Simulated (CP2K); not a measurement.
Band structure of the (001) slab of La (cut from a parent of space group no. 194; 4 atoms in the cell).

```xyz
4
Lattice="3.8354 0.0000 0.0000 -1.9177 3.3216 0.0000 0.0000 0.0000 23.0310" Properties=species:S:1:pos:R:3 pbc="T T T"
La     0.0000     0.0000    16.0310
La     0.0000     0.0000    10.0103
La     0.0000     2.2144     7.0000
La     1.9177     1.1072    13.0206
```

Method: CP2K 2026.2 with PBE, GPW, DZVP-MOLOPT-SR-GTH basis, GTH-PBE potentials (GTH_POTENTIALS).

Settings: CUTOFF = 500 Ry; REL_CUTOFF = 50 Ry; SMEAR/METHOD = GAUSSIAN; SIGMA = 0.272 eV; KPOINTS/SCHEME = MONKHORST-PACK 10 10 1; GAMMA_CENTERED = T; XC_FUNCTIONAL = PBE; La/BASIS_SET = DZVP-MOLOPT-SR-GTH-q11; La/POTENTIAL = GTH-PBE-q11; METHOD = GPW; EPS_DEFAULT = 1e-10; EXTRAPOLATION = USE_GUESS; NGRIDS = 5; SCF_GUESS = ATOMIC.

The starting cell comes from a database of computed structures (which also holds hypothetical and non-ambient phases and stackings), without a prior relaxation at this level. The slab is cut from that crystal, and its faces are unrelaxed. Its lattice was rescaled in the plane by a random factor within 2.5 % of one. The two faces of this cut differ, and no dipole correction was used. Values carry the incompleteness of an atom-centred basis.

Levels in eV from the Fermi level, bands 19 to 24:
```
point     19     20     21     22    23    24
-----  -----  -----  -----  -----  ----  ----
Γ      -1.93  -1.74   0.20   0.31  1.10  1.18
M      -1.41  -1.21  -0.86  -0.64  0.18  0.58
K      -0.46  -0.25  -0.16   0.11  0.22  0.61
```

Bands cross the Fermi level along this path, so the cell is metallic at this level.

Higher empty bands are left out: an atom-centred basis made for the valence describes them poorly.
